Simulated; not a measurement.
Alloy series in BeSe

Start from BeSe in the zinc blende structure (space group F-43m, No. 216; a = 5.129 Å).

The other end (x = 1) is BeTe in the zinc blende structure (space group F-43m, No. 216): 22.00 Å³/atom, gap 1.84 eV.

Te replaces a fraction x of Se; each row is one arrangement (x, atoms in the cell, starting space group or random), fully relaxed.

Method: PBEsol (plane waves to 420 eV, PAW, no spin-orbit coupling).

```json
[
 {"case": "base", "volume per atom": "16.86 Å³", "mixing energy": "–", "band gap": "2.47 eV"},
 {"case": "x(Te) = 0.25, 8 atoms, Cm", "volume per atom": "18.11 Å³", "mixing energy": "+27 meV/atom", "band gap": "1.85 eV"},
 {"case": "x(Te) = 0.25, 8 atoms, Pmm2", "volume per atom": "18.09 Å³", "mixing energy": "+25 meV/atom", "band gap": "1.76 eV"},
 {"case": "x(Te) = 0.333, 6 atoms, P3m1", "volume per atom": "18.56 Å³", "mixing energy": "+39 meV/atom", "band gap": "1.53 eV"},
 {"case": "x(Te) = 0.5, 8 atoms, Cm", "volume per atom": "19.35 Å³", "mixing energy": "+29 meV/atom", "band gap": "1.79 eV"},
 {"case": "x(Te) = 0.5, 8 atoms, P-4m2", "volume per atom": "19.37 Å³", "mixing energy": "+33 meV/atom", "band gap": "1.85 eV"},
 {"case": "x(Te) = 0.667, 6 atoms, I-4m2", "volume per atom": "20.24 Å³", "mixing energy": "+30 meV/atom", "band gap": "1.84 eV"},
 {"case": "x(Te) = 0.75, 8 atoms, Amm2", "volume per atom": "20.70 Å³", "mixing energy": "+29 meV/atom", "band gap": "1.63 eV"}
]
```

Each cell is one ordered arrangement of few atoms, which overstates ordering effects compared with a random alloy. Spin-orbit coupling, missing from the scalar runs, can matter with Te. Stability against distortions was not tested.

The program is a code for electronic structure.
